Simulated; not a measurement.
Starting structure for CO on the (10-10) surface of alpha quartz (every outer O closed by H; a constructed slab, bottom: O), one in a cell of 28 Å², started at the site 'over H at depth 0.9 Å'.

Host crystal: alpha quartz, with a band gap (PBE, scalar-relativistic without spin-orbit coupling).

```yaml
crystal:
  lattice:
    - [5.02113, 0.00000, 0.00000]
    - [0.00000, 5.50951, 0.00000]
    - [0.00000, 0.00000, 32.00000]
  atoms:
    - { symbol: O, position: [0.73222, 0.43440, 0.33274] }
    - { symbol: O, position: [0.18872, 0.17452, 0.33877] }
    - { symbol: Si, position: [0.97193, 0.33966, 0.36416] }
    - { symbol: O, position: [0.13205, 0.56374, 0.38614] }
    - { symbol: O, position: [0.79826, 0.18610, 0.39794] }
    - { symbol: O, position: [0.54053, 0.79351, 0.42127] }
    - { symbol: Si, position: [0.25024, 0.67155, 0.42963] }
    - { symbol: Si, position: [0.75806, 0.99574, 0.43616] }
    - { symbol: O, position: [0.04286, 0.87273, 0.44759] }
    - { symbol: O, position: [0.27748, 0.45484, 0.46392] }
    - { symbol: O, position: [0.65485, 0.12984, 0.47834] }
    - { symbol: Si, position: [0.46616, 0.33508, 0.49962] }
    - { symbol: O, position: [0.65435, 0.54067, 0.52092] }
    - { symbol: O, position: [0.27754, 0.21505, 0.53530] }
    - { symbol: O, position: [0.04239, 0.79758, 0.55174] }
    - { symbol: Si, position: [0.75762, 0.67443, 0.56313] }
    - { symbol: Si, position: [0.24999, 0.99873, 0.56965] }
    - { symbol: O, position: [0.54010, 0.87654, 0.57808] }
    - { symbol: O, position: [0.79781, 0.48367, 0.60129] }
    - { symbol: O, position: [0.13212, 0.10699, 0.61312] }
    - { symbol: Si, position: [0.97129, 0.33046, 0.63515] }
    - { symbol: O, position: [0.18745, 0.49521, 0.66075] }
    - { symbol: O, position: [0.73130, 0.23547, 0.66650] }
    - { symbol: H, position: [0.78354, 0.53833, 0.30976] }
    - { symbol: H, position: [0.36832, 0.24292, 0.33756] }
    - { symbol: H, position: [0.36751, 0.42770, 0.66169] }
    - { symbol: H, position: [0.78339, 0.13579, 0.68998] }
    - { symbol: C, position: [0.36751, 0.42770, 0.73310] }
    - { symbol: O, position: [0.36751, 0.42770, 0.76904] }
```

Calculation: PBE with D3(BJ) dispersion (plane waves to 420 eV, PAW).

Slab: 29 atoms, 12.2 Å thick at the start with caps and adatoms under the adsorbate (thin: gaps and levels are the slab's own); k 4x4x1, smearing 0.01 eV, dipole-corrected; 13 atoms held, the rest relaxed; no symmetry held; no spin, no spin-orbit, no U. Held atoms (counted from 1): 1, 2, 3, 4, 5, 6, 7, 8, 9, 10, 11, 24, 25.

Which atoms move most when this structure relaxes, how far, and what energy is gained?

the energy falls by 0.53 eV. At the end no host atom lies within bonding distance. In D3-corrected PBE it is, or lies within 0.03 eV of, the lowest of the starts that converged. Moves over a fifth of the largest (Å, atoms counted from 1):

```tsv
atom	Δx	Δy	Δz
O29	2.18	-4.30	-0.90
C28	2.12	-3.47	-0.52
```

Path of the relaxation:

```
step  E − E_final (eV)  largest force component (eV/Å)
----  ----------------  ------------------------------
1                0.532                           2.140
15               0.156                           0.184
29               0.136                           0.374
40               0.079                           0.217
54               0.043                           0.205
68               0.032                           0.298
82               0.005                           0.181
94               0.000                           0.027
```
